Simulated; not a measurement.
# RbBiF6: pressure series

Start from RbBiF6 (space group R-3, No. 148; a = 7.7116 Å, c = 7.7974 Å (hexagonal axes)).

Cell and atoms are relaxed at each pressure.

Computed with r2SCAN (plane waves to 500 eV, PAW, no SOC).

| P (GPa) | V (Å³/atom) |
|---|---|
| -1.00 | 18.093 |
| 0.31 | 16.459 |
| 0.70 | 16.145 |
| 1.52 | 15.622 |
| 3.00 | 14.901 |
| 5.00 | 14.206 |
| 7.50 | 13.567 |

A third-order Birch–Murnaghan fit to these points gives V₀ = 16.74 Å³/atom, B₀ = 17 GPa and B₀′ = 7.3. At pressure 7.5 GPa the volume is 81.1 % of V₀.

Load acts through the strain it causes; cell and atoms are relaxed under it. Whether these cells are dynamically stable was not tested. No other phases were tried under pressure.

The program is a first-principles code.
